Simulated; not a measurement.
Step 1 of the relaxation of Cl on the Rh site in fcc Rh, charge 0: positions (Å) and forces (eV/Å). The numbers are results of PBE, PAW (plane waves to 420 eV), not measurements. 6×6×6 shifted k-points, no spin polarisation. The relaxation began from host sites. No random moves were made, so the site's symmetry is held.

```
32
Lattice="7.6600 0.0000 0.0000 0.0000 7.6600 0.0000 0.0000 0.0000 7.6600" Properties=species:S:1:pos:R:3:forces:R:3 pbc="T T T"
Cl     0.0000     0.0000     0.0000    0.0000    0.0000    0.0000
Rh     0.0000     1.9150     1.9150    0.0000    0.4651    0.4651
Rh     1.9150     0.0000     1.9150    0.4651    0.0000    0.4651
Rh     1.9150     1.9150     0.0000    0.4651    0.4651    0.0000
Rh     0.0000     0.0000     3.8300    0.0000    0.0000    0.0000
Rh     0.0000     1.9150     5.7450    0.0000    0.4651   -0.4651
Rh     1.9150     0.0000     5.7450    0.4651    0.0000   -0.4651
Rh     1.9150     1.9150     3.8300    0.0737    0.0737    0.0000
Rh     0.0000     3.8300     0.0000    0.0000    0.0000    0.0000
Rh     0.0000     5.7450     1.9150    0.0000   -0.4651    0.4651
Rh     1.9150     3.8300     1.9150    0.0737    0.0000    0.0737
Rh     1.9150     5.7450     0.0000    0.4651   -0.4651    0.0000
Rh     0.0000     3.8300     3.8300    0.0000    0.0000    0.0000
Rh     0.0000     5.7450     5.7450    0.0000   -0.4651   -0.4651
Rh     1.9150     3.8300     5.7450    0.0737    0.0000   -0.0737
Rh     1.9150     5.7450     3.8300    0.0737   -0.0737    0.0000
Rh     3.8300     0.0000     0.0000    0.0000    0.0000    0.0000
Rh     3.8300     1.9150     1.9150    0.0000    0.0737    0.0737
Rh     5.7450     0.0000     1.9150   -0.4651    0.0000    0.4651
Rh     5.7450     1.9150     0.0000   -0.4651    0.4651    0.0000
Rh     3.8300     0.0000     3.8300    0.0000    0.0000    0.0000
Rh     3.8300     1.9150     5.7450    0.0000    0.0737   -0.0737
Rh     5.7450     0.0000     5.7450   -0.4651    0.0000   -0.4651
Rh     5.7450     1.9150     3.8300   -0.0737    0.0737    0.0000
Rh     3.8300     3.8300     0.0000    0.0000    0.0000    0.0000
Rh     3.8300     5.7450     1.9150    0.0000   -0.0737    0.0737
Rh     5.7450     3.8300     1.9150   -0.0737    0.0000    0.0737
Rh     5.7450     5.7450     0.0000   -0.4651   -0.4651    0.0000
Rh     3.8300     3.8300     3.8300    0.0000    0.0000    0.0000
Rh     3.8300     5.7450     5.7450    0.0000   -0.0737   -0.0737
Rh     5.7450     3.8300     5.7450   -0.0737    0.0000   -0.0737
Rh     5.7450     5.7450     3.8300   -0.0737   -0.0737    0.0000
```

The cell's energy here lies 0.20 eV above the relaxed end, reached after 4 steps.
